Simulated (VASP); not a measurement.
ZnO: stress against strain

ZnO (wurtzite, P6_3mc, 11.857 Å³/atom and stress up to 0.19 GPa in the relaxed cell, c along z) under a strain ε along c (axis z), the other axes held. PBEsol in VASP (plane waves, PAW), 600 eV, 12×12×6 Γ-centred mesh, Gaussian smearing 0.05 eV; ions are relaxed within the symmetry of each strained cell, but held fixed in the run at zero strain, where forces stay under 0.02 eV/Å. Stress is positive for a compressed cell.

Here s stands for strain and y for stress zz.

| strain (%) | stress zz (GPa) |
|---|---|
| -3.00 | ? |
| -1.50 | 3.11 |
| -1.00 | 2.04 |
| -0.50 | 0.99 |
| 0.00 | -0.04 |
| 0.50 | -1.18 |
| 1.00 | -2.24 |
| 1.50 | -3.31 |

Question: Using a straight line, estimate the missing y at s = -3.00 from the other rows, showing the fit.

Answer: Means: s 0, y -0.090. About the means, the sum of products is -14.995 and the sum of squares of s is 7.0000; the slope is their ratio. Least squares gives y = -0.090 - 2.1421·s. Residuals (row less fit): -0.013, -0.012, 0.009, 0.050, -0.019, -0.008, -0.007; standard error 0.026 (degrees of freedom: 5). Most of this scatter comes from the row at zero strain, the only one run with its ions held fixed. The slope gives the elastic constant C33 = 214.2 ± 1.0 GPa (± standard error of the fit, which holds the terms cut off). At the withheld row, y = -0.090 - 2.1421 × (-3.0) = 6.336 GPa. The calculation gives 6.29 GPa, 0.046 GPa below the prediction (0.5 % of the range of y in the table). The row lies outside the fitted rows, so this is an extrapolation. From the scatter of the fitted rows alone, a prediction at this place has a standard error of 0.040 GPa, so the miss is 1.1 times that.

A polynomial of degree 2 through the 12 other runs of the series gives 6.31 there, nearer to the calculated 6.29 than the line's 6.336, so a smooth further term may account for part of the miss; as the miss is about as large as the standard error of the prediction, the fitted rows alone don't settle its cause. Rows are the converged runs of the series near zero and its far end; series whose fitted rows scatter by over a few per cent of the range, as at a crossing or softening among them, aren't shown in this form, nor equations of state whose B0' disagrees with the runs' pressures. Most that stay on the fit to the last digits aren't either.
